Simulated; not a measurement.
## MgTe, alloy series

Take MgTe in the zinc blende structure (space group F-43m, No. 216; a = 6.438 Å) as the base.

The other end (x = 1) is MgSe in the zinc blende structure (space group F-43m, No. 216; a model cell, its experimental status unchecked): 26.16 Å³/atom, gap 2.52 eV; this end may not be an ambient phase.

Se replaces a fraction x of Te; each row is one arrangement (x, atoms in the cell, starting space group or random), fully relaxed.

Method: PBEsol (plane waves to 420 eV, PAW, no spin-orbit coupling), earlier PAW set.

Notes on the quantities. bowing parameter b of this ordering: Eg = [1−x] Eg[0] + x Eg[1] − b x [1−x]; mixing energy: against an end that may be hypothetical; deviation of the volume from the linear: Vegard-type) interpolation.

```tsv
variant	bowing parameter b of this ordering	mixing energy	deviation of the volume from the linear	shortest interatomic distance
base	–	–	–	2.788 Å
x(Se) = 0.25, 8 atoms, R3m	2.7 eV	+17 meV/atom	-0.4 %	2.570 Å
x(Se) = 0.25, 8 atoms, Cm	2.0 eV	+11 meV/atom	-0.5 %	2.582 Å
x(Se) = 0.5, 4 atoms, P-4m2	2.2 eV	+18 meV/atom	-0.6 %	2.603 Å
x(Se) = 0.5, 8 atoms, I-42d	0.7 eV	+8 meV/atom	-0.8 %	2.584 Å
x(Se) = 0.5, 8 atoms, R3m	3.2 eV	+22 meV/atom	-0.5 %	2.570 Å
x(Se) = 0.667, 6 atoms, P3m1	4.1 eV	+20 meV/atom	-0.5 %	2.571 Å
x(Se) = 0.75, 8 atoms, Amm2	3.9 eV	+17 meV/atom	-0.4 %	2.563 Å
```

Each cell is one ordered arrangement of few atoms, which overstates ordering effects compared with a random alloy. Spin-orbit coupling, missing from the scalar runs, can matter with Te. Stability against distortions was not tested. This is not the structure that MgSe has at room temperature and ambient pressure.

The program is a quantum-chemistry and plane-wave code.
